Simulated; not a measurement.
Start from ZnTe in the zinc blende structure (space group F-43m, No. 216; a = 6.0658 Å). Axes: x, y, z lie along the cube axes.

Method: PBEsol, PAW, cutoff 420 eV, no SOC, earlier PAW set.

Base values:

| Property | Value |
|---|---|
| Band gap | 1.23 eV |
| Valence-band top at Γ | 0.00, 0.00, 0.00 eV |
| Gap character | direct at Γ |
| Electron mass | 0.083 mₑ (at Γ) |

Perturbation: uniaxial strain ε_zz = −2.75 %, all other strain components held at zero, atoms relaxed at fixed cell.

### Question
Estimate the effect on the band gap, energy relative to the base, valence-band top at Γ, gap character and electron mass.

### Answer
The band gap goes up by 0.06 eV, from 1.23 eV to 1.29 eV; the energy grows by 4.8 meV/atom; the valence-band top at Γ (three highest levels, from the VBM) goes from 0.00, 0.00, 0.00 eV to 0.00, -0.10, -0.10 eV; the gap character remains direct at Γ; the electron mass (principal values) goes from 0.083 mₑ (at Γ) to 0.088 mₑ (at Γ).

With Te present, leaving out spin-orbit coupling can change the band edges. Effective masses come from finite differences of ±0.01 Å⁻¹. One number stands for values within 4 % of each other. No phonon test of stability was made. Labels are those of the standard path for the cell's own space group.
